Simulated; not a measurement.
# Response to strain in AgCl

Base system: AgCl in the rock salt structure (space group Fm-3m, No. 225).

```
CELL_PARAMETERS angstrom
      0.00000     2.80575     2.80575
      2.80575     0.00000     2.80575
      2.80575     2.80575     0.00000
ATOMIC_POSITIONS crystal
  Ag 0.00000 0.00000 0.00000
  Cl 0.50000 0.50000 0.50000
```

Cartesian axes are those of the cell as printed.

Strains are applied to the cell and any free atomic positions relax.

Method: PBE/PAW, without spin-orbit coupling.

Notes on the quantities. energy relative to the base: free energy F.

| uniaxial strain ε_zz (%) | energy relative to the base (meV/atom) |
|---|---|
| 0 | 0.0 |
| 0.5 | ? |
| 1 | 0.3 |
| 1.5 | 0.8 |
| 2 | 1.3 |
| 2.5 | 2.0 |
| 3 | 2.8 |

Fit ΔE = Aε² + Bε³ (ε in %) to the rows shown and predict the withheld row.

Least squares on the printed values gives A = 0.363 and B = -0.017 meV/atom (largest residual 0.0 meV/atom); this predicts 0.1 meV/atom, and the run gives 0.1 meV/atom, in agreement.

Stability against distortions was not tested.
